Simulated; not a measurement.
Worked example: self-consistent single point of SiS2 (P1, 6 atoms in the cell) in the unnamed code.

Computed with LDA (PW92), default PAW files made with PBE (plane waves; the unnamed code).

The change in words: 1 x 1 x 1 supercell, one S atom moved by 0.02 angstrom along z. Reference geometry:
```
SiS2
1.0
   -2.86032     4.88590     2.76048
    2.86032    -4.88590     2.76048
    2.86032     4.88590    -2.76048
Si S
2 4
Direct
  0.75000   0.75000   0.00000
  0.25000   0.25000   0.00000
  0.88475   0.79856   0.68331
  0.11525   0.20144   0.31669
  0.61525   0.29856   0.91381
  0.38475   0.70144   0.08619
```

Reference input (self-consistent single point, DFT, LDA (PW92), plane waves, default PAW files made with PBE): basis.ecutwfc = 420 eV; kpoints.mp_grid.grid = 6 6 6; hamiltonian.xc = lda; hamiltonian.pseudopotentials = {kind: paw} (the program's default PAW files); scf.occupations.method = fermi_dirac; scf.occupations.width = 0.01 eV. This run's input differs from it in these lines:

```diff
@@ -9,3 +9,3 @@
     - { symbol: S, position_ang: [1.707952, 3.759699, 2.760483] }
-    - { symbol: S, position_ang: [1.152365, 1.126199, -0.000000] }
+    - { symbol: S, position_ang: [1.152365, 1.126199, 0.020002] }
     - { symbol: S, position_ang: [1.707952, 6.012097, -0.000000] }
```

Output (repeated stretches shortened):

```
SCF iter   1: F=—  HF=-4699.113524 eV  |F-HF|=—  |Δ(HF+E_count)|=         —  Δρ=4.80e-3  dr2=3.08e-2  ethr=1.77e-3  ⟨swp⟩=8.2  Hψ=15993  notcnv=0
all-band conjugate gradients solve this SCF's bands
preconditioner: auto → Resta (q_TF=auto, 2.099 Å⁻¹)
SCF iter   2: F=—  HF=-4699.107100 eV  |F-HF|=—  |Δ(HF+E_count)|=   6.42e-3  Δρ=2.55e-3  dr2=7.58e-3  ethr=9.62e-5  ⟨swp⟩=2.1  Hψ=4034  notcnv=0  defer=179
SCF iter   3: F=—  HF=-4699.105550 eV  |F-HF|=—  |Δ(HF+E_count)|=   1.55e-3  Δρ=4.12e-4  dr2=4.68e-4  ethr=2.37e-5  ⟨swp⟩=2.0  Hψ=2780  notcnv=0  defer=182
SCF iter   4: F=—  HF=-4699.105537 eV  |F-HF|=—  |Δ(HF+E_count)|=   1.29e-5  Δρ=9.73e-5  dr2=1.71e-5  ethr=1.46e-6  ⟨swp⟩=2.3  Hψ=3728  notcnv=0  defer=182
SCF iter   5: F=—  HF=-4699.105591 eV  |F-HF|=—  |Δ(HF+E_count)|=   5.41e-5  Δρ=2.43e-5  dr2=1.24e-6  ethr=5.34e-8  ⟨swp⟩=2.6  Hψ=4112  notcnv=0  defer=182
SCF iter   6: F=-4699.105592 eV  HF=-4699.105592 eV  |F-HF|=5.86e-9  |Δ(HF+E_count)|=   9.38e-7  Δρ=4.38e-6  dr2=5.68e-8  ethr=3.13e-10  ⟨swp⟩=10.9  Hψ=12871  notcnv=0
SCF 1 converged in 6 iterations: F = -4699.105592 eV  dr2 = 5.68e-8
Free energy (F): -4699.105592 eV
Internal energy: -4699.105592 eV  (E = F + TS)
E sigma→0 (E₀):  -4699.105592 eV
Fermi energy:    3.707612 eV
--- Forces (eV/Å), atoms counted from 1 ---
  atom   1  Si     0.06139963     0.05926848     0.07871370
  atom   2  Si    -0.06704266    -0.06473800     0.08338119
  atom   3  S     -0.17982448    -0.20044820     0.00144875
  atom   4  S      0.18588665     0.20637329    -0.23758565
  atom   5  S     -0.18034963     0.20059004     0.03706546
  atom   6  S      0.17994740    -0.20104451     0.03697720
--- Stress (GPa, compression-positive) ---
        0.054959       0.006323      -0.285748
        0.006323      -0.095456      -0.279420
       -0.285748      -0.279420       0.063856
  P = ⅓ Tr σ = 0.0078 GPa (0.078 kbar)
  The stress holds the Pulay correction. Without it, at fixed plane waves, as pw.x and ABINIT print it: P = -0.0103 GPa
```

The run converged in 6 iterations. Against the reference run the free energy is nearly the same (within 1 meV/atom), the pressure hardly changes (0.00 to 0.01 GPa), the largest force goes from 0.270 to 0.366 eV/Å and the gap on the mesh hardly changes (2.793 to 2.792 eV).

The starting cell comes from a database of computed structures (which also holds hypothetical and non-ambient phases and stackings), without a prior relaxation at this level. Its lattice was rescaled by up to half a per cent. For this run, on top of that: 1 x 1 x 1 supercell, one S atom moved by 0.02 angstrom along z. The unnamed code's pressure includes its estimate of the finite-basis (Pulay) stress.

Keys are those of the unnamed code.
